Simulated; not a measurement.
**GaCuSe2, response to strain**

The reference is GaCuSe2 in the chalcopyrite structure (space group I-42d, No. 122; a = 5.6720 Å, c = 11.2632 Å). Axes: x, y, z lie along a, b, c of the conventional cell.

Strains are applied to the cell and any free atomic positions relax; under biaxial strain the out-of-plane vector relaxes too.

Method: PBE, spin-orbit coupling left out, earlier PAW set.

Notes on the quantities. energy relative to the base: free energy F; pressure: mean of the normal stresses, compression positive.

| case | shortest interatomic distance | energy relative to the base | pressure |
|---|---|---|---|
| base | 243.0 pm | 0 meV/atom | 0.0 GPa |
| biaxial strain −3.39 %, plane normal [001], relaxed out of plane | 240.2 pm | +14 meV/atom | 1.9 GPa |
| biaxial strain −0.38 %, plane normal [001], relaxed out of plane | 242.7 pm | +0.2 meV/atom | 0.2 GPa |
| uniaxial strain ε_xx = −4.58 % | 238.9 pm | +13 meV/atom | 3.1 GPa |
| uniaxial strain ε_xx = −3.25 % | 240.1 pm | +6.5 meV/atom | 2.1 GPa |

No phonon test of stability was made. The final runs are not spin-polarised.
